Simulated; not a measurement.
Consider BaF₂ (space group P6_3/mmc, No. 194; a = 4.3577 Å, c = 5.9960 Å; a cell from a computed database, its experimental status unchecked). Axes: x lies along a and z along c of the hexagonal cell.

Level of theory: PBEsol (plane waves to 420 eV, PAW, no spin-orbit coupling).

It is then changed as follows: every lattice vector is stretched by 2.92 %, atoms relaxed at fixed cell.

### Question
Predict the stress tensor and what it implies for the stiffness.

### Answer
Stress of the strained cell less that of the base (GPa, compression positive):
```
  -6.03    0.00    0.00
   0.00   -6.03    0.00
   0.00    0.00   -3.06
```

Then B = −ΔP/(ΔV/V₀) with ΔV/V₀ = 0.0902 gives secant stiffness values (nonlinear terms included at this strain): B (at held cell shape, above the free-shape value) ≈ 56 GPa.

As a check, the harmonic strain energy −½ V₀ Δσ:ε is 23 meV/atom; the computed energy rise is 25 meV/atom.

Stability against distortions was not tested.

The program is an electronic-structure code.
